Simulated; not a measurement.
Input and output of a self-consistent single point for Be2C (Fm-3m, 3 atoms in the cell) (unnamed code).

Method: HSE06, default PAW files made with PBE (plane waves; the unnamed code).

```yaml
crystal:
  lattice:
    - [0.00000, 2.17977, 2.17977]
    - [2.17977, 0.00000, 2.17977]
    - [2.17977, 2.17977, 0.00000]
  atoms:
    - { symbol: Be, position: [0.75000, 0.75000, 0.75000] }
    - { symbol: Be, position: [0.25000, 0.25000, 0.25000] }
    - { symbol: C, position: [0.00000, 0.00000, 0.00000] }
```

Reference input (self-consistent single point, DFT, HSE06, plane waves, default PAW files made with PBE): basis.ecutwfc = 420 eV; kpoints.mp_grid.grid = 11 11 11; hamiltonian.xc = hse06; hamiltonian.pseudopotentials = {kind: paw} (the program's default PAW files); scf.occupations.method = fixed. This run's input differs from it in these lines:

Unnamed-code input:
```diff
@@ -12,3 +12,3 @@
 kpoints:
-  mp_grid: { grid: [11, 11, 11] }
+  mp_grid: { grid: [10, 10, 10] }
 hamiltonian:
```

Output (repeated stretches shortened):

```
   [... inner SCF lines left out ...]
SCF 1 stopped early in 2 iterations: F = -437.160596 eV  dr2 = 5.60e-6
Functional: x = pbe(κ = 0.804, μ = 0.2195149727645171) + 0.25 (exact − pbe) at short range (hse, ω = 0.20786987370883472 Å⁻¹), c = pbe(β = 0.06672455060314922); HSE06 as pw.x's `hse` composes it (authors' and Libxc's form: `xc: wpbeh`)
Exchange kernel: α = 0.2500, screened, ω = 0.2079 Å⁻¹, Wigner–Seitz truncation, v(0) = 1046.9293 eV·Å³, q-mesh 10×10×10, nearest image of the exchange supercell L = 30.83 Å, pair-density grid 12×12×12, without the augmentation charges, whose [...]
SCF 2 stopped early in 5 iterations: F = -437.540384 eV  dr2 = 1.49e-6
hybrid outer 1: dexx = +1.873e-3 eV, tail = 4.80e-6 eV
Exchange kernel: α = 0.2500, screened, ω = 0.2079 Å⁻¹, Wigner–Seitz truncation, v(0) = 1046.9293 eV·Å³, q-mesh 10×10×10, nearest image of the exchange supercell L = 30.83 Å, pair-density grid 12×12×12, without the augmentation charges, whose [...]
SCF 3 converged in 4 iterations: F = -437.540400 eV  dr2 = 2.55e-10
hybrid outer 2: dexx = +1.383e-7 eV, tail = 9.23e-10 eV, Δε = 1.53e-3 eV (about 2.46e-5 eV left of the loop's levels)
the search or the solves at the SCF's close seem to have found levels that the self-consistency loop had missed (the run counts 1) …
hybrid SCF converged: 2 outer / 9 inner (+2 warm-up), last move |dexx| = 1.38e-7 eV, tail = 9.23e-10 eV
Stability not checked (fock_operator)
Free energy (F): -437.540400 eV
Frozen-core exchange: fock
Internal energy: -437.540400 eV  (E = F + TS)
E sigma→0 (E₀):  -437.540400 eV
Fermi energy:    8.882035 eV
--- Forces (eV/Å), atoms counted from 1 ---
  atom   1  Be     0.00000000     0.00000000    -0.00000000
   [... zero for the other atoms too ...]
--- Stress (GPa, compression-positive) ---
       -7.392028      -0.000000       0.000000
       -0.000000      -7.392028       0.000000
        0.000000       0.000000      -7.392028
  P = ⅓ Tr σ = -7.3920 GPa (-73.920 kbar)
  The stress holds the Pulay correction. Without it, at fixed plane waves, as pw.x and ABINIT print it: P = -7.6070 GPa
```

The run converged, with 11 iterations in all over 3 SCF loops. Against the reference run the free energy is nearly the same (within 1 meV/atom), the pressure stays at -7.39 GPa and the gap on the mesh goes from 1.995 to 1.893 eV.

The starting cell comes from a database of computed structures (which also holds hypothetical and non-ambient phases and stackings), without a prior relaxation at this level. Its lattice was rescaled by a random factor within 2.5 % of one. With a pressure of about -7 GPa the cell is away from its equilibrium volume at this level. The unnamed code's pressure includes its estimate of the finite-basis (Pulay) stress.

Cost on one core of a shared machine: roughly 70 s.
